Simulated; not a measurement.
## Variants of one calculation on Mg6VMo (Amm2, 8 atoms in the cell)

```xyz
8
Lattice="4.9527 0.0000 0.0000 0.0000 2.9443 5.4703 0.0000 -2.9443 5.4703" Properties=species:S:1:pos:R:3 pbc="T T T"
Mg     2.4764     1.4749     4.6190
Mg     2.4764    -1.4749     4.6190
Mg     0.0000     1.4443     6.4022
Mg     0.0000    -1.4443     6.4022
Mg     0.0000     0.0000     3.5038
Mg     0.0000     0.0000     8.9677
V      2.4764     0.0000     1.8697
Mo     2.4764     0.0000     7.3786
```
Moments meant for the start (each program seeds them in its own way; μB, in the order of the atoms Mg Mg Mg Mg Mg Mg V Mo): 0.0 0.0 0.0 0.0 0.0 0.0 2.0 2.0.

Base run A: PBEsol, PAW files made with PBE, self-consistent single point.

Its settings: kpoints.mp_grid.grid = 4 4 4; hamiltonian.xc = pbesol; hamiltonian.pseudopotentials = {kind: paw} (the program's default PAW files); magnetization.spin_polarized = true; scf.occupations.method = gaussian; scf.occupations.width = 0.1 eV.

The starting cell comes from a database of computed structures (which also holds hypothetical and non-ambient phases and stackings), without a prior relaxation at this level. Its lattice was rescaled by a random factor within 2.5 % of one. The magnetic order is the one reached from the typed start; others were not searched systematically. The program warned that a starting moment was not kept. The program's pressure includes its estimate of the finite-basis (Pulay) stress.

ΔF is the free energy per atom less that of run A. A dash stands where there is no value to compare (another energy zero or no entropy term, no result, no spin, no clean gap, or a mesh too coarse for one). 

Run A gave: pressure (GPa) -2.71; largest force (eV/Å) 0.125; size of the net moment (μB/atom) 0.23; k-points 21; valence electrons 87.

Runs:
- B: magnetization.spin_polarized: true → default; starting moments: as listed above → not set
- C: 1 x 1 x 2 supercell, mesh divided to match; kpoints.mp_grid.grid: 4 4 4 → 4 4 2
- D: crystal.symmetry.detect: default → false
- E: scf.occupations.width: 0.1 eV → 0.2 eV
- F: scf.self_checks: default → high
- G: scf.mixing.preconditioner: default (the program chose Kerker) → ldos
- H: scf.mixing.algorithm: default (the program chose MSR1) → broyden; scf.mixing.beta: default → 0.02

### Question
What does run B change against A?

### Answer
The free energy rises by 39.1 meV/atom, the pressure goes from -2.71 to -4.14 GPa, the largest force goes from 0.125 to 0.261 eV/Å and the net moment of 0.23 μB/atom is absent without spin.

### Question
What does run E change against A?

### Answer
The free energy falls by 6.2 meV/atom, the pressure moves little (-2.71 to -2.67 GPa), the largest force moves little (0.125 to 0.121 eV/Å) and the size of the net moment stays at 0.23 μB/atom.

```json
[
 {"run": "A", "ΔF (meV/atom)": "0.00", "pressure (GPa)": "-2.71", "largest force (eV/Å)": "0.125", "size of the net moment (μB/atom)": "0.23", "k-points": "21", "valence electrons": "87"},
 {"run": "B", "ΔF (meV/atom)": "39.1", "pressure (GPa)": "-4.14", "largest force (eV/Å)": "0.261", "size of the net moment (μB/atom)": "–", "k-points": "21", "valence electrons": "87"},
 {"run": "C", "ΔF (meV/atom)": "0.00", "pressure (GPa)": "-2.71", "largest force (eV/Å)": "0.125", "size of the net moment (μB/atom)": "0.23", "k-points": "18", "valence electrons": "174"},
 {"run": "D", "ΔF (meV/atom)": "0.00", "pressure (GPa)": "-2.71", "largest force (eV/Å)": "0.125", "size of the net moment (μB/atom)": "0.23", "k-points": "36", "valence electrons": "87"},
 {"run": "E", "ΔF (meV/atom)": "-6.2", "pressure (GPa)": "-2.67", "largest force (eV/Å)": "0.121", "size of the net moment (μB/atom)": "0.23", "k-points": "21", "valence electrons": "87"},
 {"run": "F", "ΔF (meV/atom)": "0.00", "pressure (GPa)": "-2.71", "largest force (eV/Å)": "0.125", "size of the net moment (μB/atom)": "0.23", "k-points": "21", "valence electrons": "87"},
 {"run": "G", "ΔF (meV/atom)": "0.00", "pressure (GPa)": "-2.71", "largest force (eV/Å)": "0.125", "size of the net moment (μB/atom)": "0.23", "k-points": "21", "valence electrons": "87"},
 {"run": "H", "ΔF (meV/atom)": "0.00", "pressure (GPa)": "-2.71", "largest force (eV/Å)": "0.125", "size of the net moment (μB/atom)": "0.23", "k-points": "21", "valence electrons": "87"}
]
```

Keys are those of the program.
